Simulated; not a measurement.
## Zn on monolayer MoS2

Substrate model: monolayer MoS2, 4x4 cell, one far atom fixed; cell 12.7 x 12.7 Å at 60°; in-plane lattice constant set by hand. Method: PBE-D3(BJ) (plane waves to 420 eV, PAW). k mesh 1 x 1 x 1. The slab states were run without spin polarisation. No Hubbard U. Results hold for this cell, coverage and mesh. Each barrier is the saddle point's height over the relaxed start (climbing-image NEB, finished by a saddle search where needed); no vibrational corrections are included. The saddle order is not shown. The ends were relaxed from one prepared geometry each.

1. Zn adatom hops from its lowest site to the site near above S: no image lies above the higher end; reaction energy +0.12 eV. The energy rises all the way to the site near above S and no barrier holds Zn there, so this end is not shown to be a stable site.
2. Zn adatom hops by one surface period along a (3.2 Å): barrier 0.03 eV forward and 0.03 eV back, reaction energy 0.00 eV; the two ends are equivalent sites, and the path crosses two low humps with a shallow dip between them.

A negative sign marks an exothermic change. Adsorption energies are against the free molecule and the surface state that the step starts from.
